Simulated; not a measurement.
A geometry from early in the relaxation of the (100) surface of cubic CsPbBr3 (a phase of room or higher temperature, not the 0 K ground state) in its 1x1 cell (cut with top plane Br + Cs, bottom plane 2 Br + Pb), relaxed from an ideal cut (the real face may reconstruct), with unlike faces, outermost plane spacing 3.00 Å in the ideal cut, from a spin-polarised start.

Host crystal: cubic CsPbBr3, with a band gap (PBE, scalar-relativistic without spin-orbit coupling).

```
CELL_PARAMETERS angstrom
      6.00000     0.00000     0.00000
      0.00000     6.00000     0.00000
      0.00000     0.00000    31.00000
ATOMIC_POSITIONS crystal
  Br 0.00000 0.50000 0.26171
  Br 0.50000 0.00000 0.26171
  Pb 0.50000 0.50000 0.25965
  Br 0.50000 0.50000 0.35398
  Cs 0.00000 0.00000 0.35471
  Br 0.00000 0.50000 0.45164
  Br 0.50000 0.00000 0.45164
  Pb 0.50000 0.50000 0.45129
  Br 0.50000 0.50000 0.54829
  Cs 0.00000 0.00000 0.54742
  Br 0.00000 0.50000 0.64357
  Br 0.50000 0.00000 0.64357
  Pb 0.50000 0.50000 0.64613
  Br 0.50000 0.50000 0.74370
  Cs 0.00000 0.00000 0.73583
```

Model: 15-atom slab, Br9Cs3Pb3, 15.0 Å thick at the start, 4x4x1 mesh, Fermi-Dirac 0.025 eV, dipole correction, one frame; symmetry of the start imposed; spin-polarised from one start with parallel moments (other orders not tried), no spin-orbit, no U.

**Question.** Which of the free atoms feel forces over three tenths of the largest in PBE, and what are they?

**Answer.** 

```tsv
atom	Fx (eV/Å)	Fy	Fz
Cs15	0.00	0.00	-0.30
Cs5	0.00	0.00	-0.17
Pb13	0.00	0.00	0.16
Br4	0.00	0.00	-0.14
Br1	0.00	0.00	0.11
Br2	0.00	0.00	0.11
```
